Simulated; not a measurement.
# Ga2S3: response to strain and stress

Base system: Ga2S3 (space group P-3m1, No. 164; a = 3.5678 Å, c = 10.0670 Å). Axes: x lies along a and z along c of the hexagonal cell.

Atoms relax in every strained cell; under biaxial strain the out-of-plane vector relaxes, under stress the whole cell.

Levels (PAW, no dispersion correction, though the structure is layered): PBE (420 eV, no spin-orbit coupling); r2SCAN (500 eV, no SOC).

The base cell above is that of PBE; each level relaxes its own structures.

```json
[
 {"case": "biaxial strain −4.75 %, plane normal [001]", "pressure, PBE": "6.12 GPa", "pressure, r2SCAN": "7.59 GPa"},
 {"case": "biaxial strain −1.46 %, plane normal [001]", "pressure, PBE": "1.65 GPa", "pressure, r2SCAN": "[?]"},
 {"case": "biaxial strain +4.00 %, plane normal [001]", "pressure, PBE": "-3.68 GPa", "pressure, r2SCAN": "-4.54 GPa"},
 {"case": "biaxial strain +4.08 %, plane normal [001]", "pressure, PBE": "-3.75 GPa", "pressure, r2SCAN": "-4.61 GPa"},
 {"case": "isotropic strain −0.99 %", "pressure, PBE": "1.14 GPa", "pressure, r2SCAN": "[?]"},
 {"case": "isotropic strain −0.92 %", "pressure, PBE": "1.05 GPa", "pressure, r2SCAN": "1.43 GPa"},
 {"case": "uniaxial strain ε_xx = −0.77 %", "pressure, PBE": "0.43 GPa", "pressure, r2SCAN": "[?]"},
 {"case": "tensor shear ε_yz = +0.63 %", "pressure, PBE": "0.00 GPa", "pressure, r2SCAN": "[?]"}
]
```

### Question
Complete the table.

### Answer

- biaxial strain −1.46 %, plane normal [001], pressure, r2SCAN: 2.05 GPa
- isotropic strain −0.99 %, pressure, r2SCAN: 1.54 GPa
- uniaxial strain ε_xx = −0.77 %, pressure, r2SCAN: 0.55 GPa
- tensor shear ε_yz = +0.63 %, pressure, r2SCAN: 0.00 GPa

The two levels differ by at most about 1.5 GPa. They put the cases in the same order.

No symmetry-breaking start was tried, so stability is untested. So far from ambient conditions the real material may have changed phase. Ga2S3 in this structure type is a model phase that may not exist.
